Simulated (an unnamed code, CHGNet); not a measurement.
For SrSnO3 (I4/mcm, No. 140, 10 atoms in the cell; start mp-12867; a measured phase of this formula has another space group), the machine-learned potential CHGNet-r²SCAN (trained on r²SCAN data) gives:

| Item | Result |
|---|---|
| lattice parameter a | 5.683 Å |
| c axis length | 8.246 Å |

### Question
What does r²SCAN+rVV10 (PAW; the unnamed code) give for the same quantities?

### Answer

- lattice constant a: 5.655 Å (decreases by 0.5 %)
- lattice parameter c: 8.206 Å (decreases by 0.5 %)

Changes are worked out from the printed values.

Unless a cell is named, each level is at its own relaxed cell (CHGNet-r²SCAN 13.31, r²SCAN+rVV10 13.12 Å³/atom).

Caveats: the relaxation could not lower the start's symmetry, so the cell can be a saddle point above a distorted one (CHGNet-r²SCAN). The unnamed code's density-functional and Hartree–Fock values are scalar-relativistic unless marked +SOC, with PAW data made under PBE.

A start named mp-… is a Materials Project structure, which need not be a measured phase.
